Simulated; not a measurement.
Step 3 of the relaxation of C interstitial in fcc Pd, charge 0: positions (Å) and forces (eV/Å). Computed with PBE, PAW (plane waves to 420 eV). 6×6×6 shifted k-points, no spin polarisation. The relaxation began from host sites. No random moves were made, so the site's symmetry is held. Other starts of this defect can end lower.

```
33
Lattice="7.8874 0.0000 0.0000 0.0000 7.8874 0.0000 0.0000 0.0000 7.8874" Properties=species:S:1:pos:R:3:forces:R:3 pbc="T T T"
Pd    -0.0108    -0.0108    -0.0199    0.0056    0.0056    0.0128
Pd    -0.0859     2.0577     1.8860   -0.1970    0.1970   -0.1970
Pd     2.0577    -0.0859     1.8860    0.1970   -0.1970   -0.1970
Pd     1.9827     1.9827    -0.0199   -0.0056   -0.0056    0.0128
Pd    -0.0859    -0.0859     4.0296   -0.1970   -0.1970    0.1970
Pd    -0.0108     1.9827     5.9354    0.0056   -0.0056   -0.0128
Pd     1.9827    -0.0108     5.9354   -0.0056    0.0056   -0.0128
Pd     2.0577     2.0577     4.0296    0.1970    0.1970    0.1970
Pd    -0.0072     3.9630    -0.0193   -0.0002    0.0189   -0.0189
Pd    -0.0108     5.8957     1.9610    0.0056    0.0128    0.0056
Pd     1.9827     3.9636     1.9610   -0.0056   -0.0128    0.0056
Pd     1.9791     5.8962    -0.0193    0.0002   -0.0189   -0.0189
Pd    -0.0108     3.9636     3.9545    0.0056   -0.0128   -0.0056
Pd    -0.0072     5.8962     5.9349   -0.0002   -0.0189    0.0189
Pd     1.9791     3.9630     5.9349    0.0002    0.0189    0.0189
Pd     1.9827     5.8957     3.9545   -0.0056    0.0128   -0.0056
Pd     3.9630    -0.0072    -0.0193    0.0189   -0.0002   -0.0189
Pd     3.9636     1.9827     1.9610   -0.0128   -0.0056    0.0056
Pd     5.8957    -0.0108     1.9610    0.0128    0.0056    0.0056
Pd     5.8962     1.9791    -0.0193   -0.0189    0.0002   -0.0189
Pd     3.9636    -0.0108     3.9545   -0.0128    0.0056   -0.0056
Pd     3.9630     1.9791     5.9349    0.0189    0.0002    0.0189
Pd     5.8962    -0.0072     5.9349   -0.0189   -0.0002    0.0189
Pd     5.8957     1.9827     3.9545    0.0128   -0.0056   -0.0056
Pd     3.9453     3.9453    -0.0016   -0.0023   -0.0023    0.0023
Pd     3.9630     5.8962     1.9646    0.0189   -0.0189   -0.0002
Pd     5.8962     3.9630     1.9646   -0.0189    0.0189   -0.0002
Pd     5.9140     5.9140    -0.0016    0.0023    0.0023    0.0023
Pd     3.9630     3.9630     3.9509    0.0189    0.0189    0.0002
Pd     3.9453     5.9140     5.9171   -0.0023    0.0023   -0.0023
Pd     5.9140     3.9453     5.9171    0.0023   -0.0023   -0.0023
Pd     5.8962     5.8962     3.9509   -0.0189   -0.0189    0.0002
C      0.9859     0.9859     2.9578    0.0000    0.0000    0.0000
```

The cell's energy here lies 0.010 eV above the relaxed end, reached after 5 steps.
